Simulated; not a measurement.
Related cells compared by their Bader charge of K.

Cell A: a layer of MoS2 (R3m), 49 atoms, hexagonal cell of 12.61 Å (137.8 Å²), symmetry P3m1 within 0.02 Å, 5.6 Å thick under 16 Å of vacuum, in-plane vectors held at the crystal's; planes from bottom to top: S16 | Mo16 | S16 | K, its two faces unlike (dipole correction applied); added, foreign or displaced atoms, above the top plane: K bound to 3 S at 3.05 Å; the host is a cell whose start was taken from, or built on, an entry of a structure database, and that this text hasn't matched to a measured one; spin state with PBE: no moments, k-point mesh 2×2×1.
```xyz
49
Lattice="12.6128 0.0000 0.0000 -6.3064 10.9230 0.0000 0.0000 0.0000 21.4085" Properties=species:S:1:pos:R:3 pbc="T T T"
S      1.5809     0.9078     7.9131
Mo     0.0011     1.8199     9.4770
S      1.5771     0.9100    11.0467
S      0.0016     3.6396     7.9077
Mo    -1.5800     4.5493     9.4757
S     -0.0009     3.6384    11.0427
S     -1.5770     6.3738     7.9077
Mo    -3.1532     7.2832     9.4770
S     -1.5793     6.3722    11.0427
S     -3.1532     9.1074     7.9131
Mo    -4.7380    10.0080     9.4818
S     -3.1532     9.1030    11.0467
S      4.7255     0.9078     7.9131
Mo     3.1532     1.8300     9.4818
S      4.7293     0.9100    11.0467
S      3.1532     3.6357     7.8991
Mo     1.5876     4.5368     9.4756
S      3.1532     3.6387    11.0581
S      1.5766     6.3717     7.9132
Mo    -0.0071     7.2987     9.4756
S      1.5581     6.3611    11.0355
S     -0.0046     9.1051     7.8991
Mo    -1.5684    10.0080     9.4818
S     -0.0019     9.1036    11.0581
S      7.8810     0.9095     7.9077
Mo     6.3053     1.8199     9.4770
S      7.8812     0.9124    11.0427
S      6.3047     3.6396     7.9077
Mo     4.7188     4.5368     9.4756
S      6.3073     3.6384    11.0427
S      4.7298     6.3717     7.9132
Mo     3.1532     7.2820     9.4808
S      4.7483     6.3611    11.0355
S      3.1532     9.1025     7.9132
Mo     1.5586    10.0105     9.4756
S      3.1532     9.1238    11.0355
S     11.0382     0.9095     7.9077
Mo     9.4596     1.8244     9.4757
S     11.0379     0.9124    11.0427
S      9.4596     3.6410     7.9055
Mo     7.8864     4.5493     9.4757
S      9.4596     3.6410    11.0442
S      7.8834     6.3738     7.9077
Mo     6.3134     7.2987     9.4756
S      7.8857     6.3722    11.0427
S      6.3110     9.1051     7.8991
Mo     4.7478    10.0105     9.4756
S      6.3083     9.1036    11.0581
K      3.1532     7.2820    13.4669
```

Cell B: a layer of MoS2 (R3m), 50 atoms, hexagonal cell of 12.61 Å (137.8 Å²), symmetry Cm within 0.02 Å, 5.6 Å thick under 16 Å of vacuum, in-plane vectors held at the crystal's; planes from bottom to top: S16 | Mo16 | S16 | K2, its two faces unlike (dipole correction applied); added, foreign or displaced atoms, above the top plane: K bound to 3 S at 2.96–3.03 Å; K bound to 3 S at 2.96–3.04 Å; the host is a cell whose start was taken from, or built on, an entry of a structure database, and that this text hasn't matched to a measured one; spin state with PBE: run without spin, k-point mesh 2×2×1.
```yaml
crystal:
  lattice:
    - [12.61276, 0.00000, 0.00000]
    - [-6.30638, 10.92297, 0.00000]
    - [0.00000, 0.00000, 21.40854]
  atoms:
    - { symbol: S, position: [0.16900, 0.08493, 0.37063] }
    - { symbol: Mo, position: [0.08383, 0.16746, 0.44322] }
    - { symbol: S, position: [0.16902, 0.08326, 0.51559] }
    - { symbol: S, position: [0.16858, 0.33492, 0.37029] }
    - { symbol: Mo, position: [0.08214, 0.41926, 0.44255] }
    - { symbol: S, position: [0.16919, 0.33732, 0.51506] }
    - { symbol: S, position: [0.16614, 0.58463, 0.36909] }
    - { symbol: Mo, position: [0.08314, 0.66750, 0.44285] }
    - { symbol: S, position: [0.16604, 0.58469, 0.51613] }
    - { symbol: S, position: [0.16674, 0.83402, 0.36955] }
    - { symbol: Mo, position: [0.08203, 0.91474, 0.44300] }
    - { symbol: S, position: [0.16632, 0.83324, 0.51644] }
    - { symbol: S, position: [0.41586, 0.08516, 0.37044] }
    - { symbol: Mo, position: [0.33935, 0.17817, 0.44342] }
    - { symbol: S, position: [0.41640, 0.08506, 0.51619] }
    - { symbol: S, position: [0.41749, 0.33363, 0.36385] }
    - { symbol: Mo, position: [0.33965, 0.41110, 0.44279] }
    - { symbol: S, position: [0.41643, 0.33467, 0.52371] }
    - { symbol: S, position: [0.41578, 0.58215, 0.37031] }
    - { symbol: Mo, position: [0.33154, 0.66874, 0.44255] }
    - { symbol: S, position: [0.41334, 0.58145, 0.51502] }
    - { symbol: S, position: [0.41714, 0.83507, 0.36930] }
    - { symbol: Mo, position: [0.33233, 0.91608, 0.44320] }
    - { symbol: S, position: [0.41706, 0.83433, 0.51655] }
    - { symbol: S, position: [0.66604, 0.08465, 0.36953] }
    - { symbol: Mo, position: [0.58310, 0.16755, 0.44323] }
    - { symbol: S, position: [0.66611, 0.08462, 0.51643] }
    - { symbol: S, position: [0.66549, 0.33472, 0.37042] }
    - { symbol: Mo, position: [0.57299, 0.41162, 0.44344] }
    - { symbol: S, position: [0.66565, 0.33418, 0.51621] }
    - { symbol: S, position: [0.66576, 0.58189, 0.37062] }
    - { symbol: Mo, position: [0.58323, 0.66697, 0.44323] }
    - { symbol: S, position: [0.66743, 0.58182, 0.51558] }
    - { symbol: S, position: [0.66622, 0.83311, 0.36979] }
    - { symbol: Mo, position: [0.58352, 0.91813, 0.44295] }
    - { symbol: S, position: [0.66702, 0.83510, 0.51588] }
    - { symbol: S, position: [0.91772, 0.08453, 0.36976] }
    - { symbol: Mo, position: [0.83261, 0.16715, 0.44293] }
    - { symbol: S, position: [0.91576, 0.08375, 0.51588] }
    - { symbol: S, position: [0.91570, 0.33361, 0.36934] }
    - { symbol: Mo, position: [0.83447, 0.41835, 0.44318] }
    - { symbol: S, position: [0.91644, 0.33371, 0.51647] }
    - { symbol: S, position: [0.91662, 0.58397, 0.36953] }
    - { symbol: Mo, position: [0.83586, 0.66868, 0.44300] }
    - { symbol: S, position: [0.91740, 0.58436, 0.51645] }
    - { symbol: S, position: [0.91652, 0.83419, 0.36909] }
    - { symbol: Mo, position: [0.83363, 0.91717, 0.44294] }
    - { symbol: S, position: [0.91648, 0.83426, 0.51708] }
    - { symbol: K, position: [0.57817, 0.65782, 0.62496] }
    - { symbol: K, position: [0.09321, 0.17253, 0.62497] }
```

All numbers come from an electronic-structure code, plane waves with PAW, its PAW set soft_1, cutoff 420 eV. The structures are at rest with PBE+D3(BJ), within the held lattices; other levels are single points on them. Neutral cells; Fermi-Dirac smearing of at most 0.05 eV in the solids, energies taken to zero width. The lattices are those relaxed with PBE+D3(BJ), so at other levels the solids can be strained. Larger cells are relaxed from a start prepared with the learned potential CHGNet till forces fall under 0.03 eV/Å, which some starts already meet. No structure search was made; lower ones may exist. The d electrons get no Hubbard U. Values are for these cell sizes. A dispersion term ran beside these levels; it doesn't touch the electrons. Electrons of density maxima off the nuclei are shared among the atoms. Mean over the atoms, with the range where they differ; positive means electrons lost.

Question: Predict the Bader charge of K (e) of each cell with PBE.

Answer: 
```tsv
cell	PBE
A	0.87
B	0.84
```

With PBE the value differs by no more than 0.03 e between the cells.
